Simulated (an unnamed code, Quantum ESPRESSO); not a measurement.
An unnamed-code input for a self-consistent single point of TiP (P6_3/mmc, 4 atoms in the cell) (DFT, PBEsol, plane waves, PAW files made with PBE):

Unnamed-code input:
```yaml
crystal:
  lattice:
    - [4.149232, 0.000000, 0.000000]
    - [-2.074616, 3.593341, 0.000000]
    - [0.000000, 0.000000, 4.773502]
  atoms:
    - { symbol: Ti, position: [0.666667, 0.333333, 0.750000] }
    - { symbol: Ti, position: [0.333333, 0.666667, 0.250000] }
    - { symbol: P, position: [0.333333, 0.666667, 0.750000] }
    - { symbol: P, position: [0.666667, 0.333333, 0.250000] }
basis:
  ecutwfc: 420.0
kpoints:
  mp_grid:
    grid: [9, 9, 7]
hamiltonian:
  xc: pbesol
  pseudopotentials:
    paw: { folder: ./paw }
    kind: paw
scf:
  occupations:
    method: fermi_dirac
    width: 0.1
output:
  forces: true
  eigenvalues: true
  stress: true
```

Problem. Give the Quantum ESPRESSO input for the same structure, mesh, smearing and functional.

Solution. This is the input that was run; spellings and numerical settings could be chosen otherwise.

```fortran
&CONTROL
 calculation = 'scf'
 prefix = 'run'
 outdir = './work'
 pseudo_dir = './'
 verbosity = 'high'
 tprnfor = .true.
 tstress = .true.
/
&SYSTEM
 ibrav = 4
 celldm(1) = 7.840912851
 celldm(3) = 1.15045424000
 nat = 4
 ntyp = 2
 ecutwfc = 50
 ecutrho = 400
 occupations = 'smearing'
 smearing = 'fd'
 degauss = 0.0073499
/
&ELECTRONS
 conv_thr = 1.0d-10
 mixing_beta = 0.3
/
ATOMIC_SPECIES
Ti    47.8670  ti_pbesol_v1.4.uspp.F.UPF
P     30.9738  p_pbesol_v1.5.uspp.F.UPF
ATOMIC_POSITIONS {bohr}
Ti    3.920456426    2.263476573    6.765458577
Ti    0.000000000    4.526953146    2.255152859
P     0.000000000    4.526953146    6.765458577
P     3.920456426    2.263476573    2.255152859
K_POINTS {automatic}
9 9 7  0 0 0
```

Basis settings and potentials, where a program has them, do not carry over. This input uses DFT, PBEsol, plane waves, GBRV 1.5 ultrasoft (PBESOL) pseudopotentials. Both were run: pressure 3.34 GPa in the unnamed code and 3.33 in Quantum ESPRESSO. The unnamed code's pressure is the one without its finite-basis correction.

On Quantum ESPRESSO: the starting cell comes from a database of computed structures (which also holds hypothetical and non-ambient phases and stackings), without a prior relaxation at this level. For this run, on top of that: lattice scaled by 0.98. Spin polarisation is off, so a magnetic state, if there is one, cannot be reached. With a pressure of about 3 GPa the cell is away from its equilibrium volume at this level.

On the unnamed code: the starting cell comes from a database of computed structures (which also holds hypothetical and non-ambient phases and stackings), without a prior relaxation at this level. For this run, on top of that: lattice scaled by 0.98. Spin polarisation is off, so a magnetic state, if there is one, cannot be reached. With a pressure of about 3 GPa the cell is away from its equilibrium volume at this level.
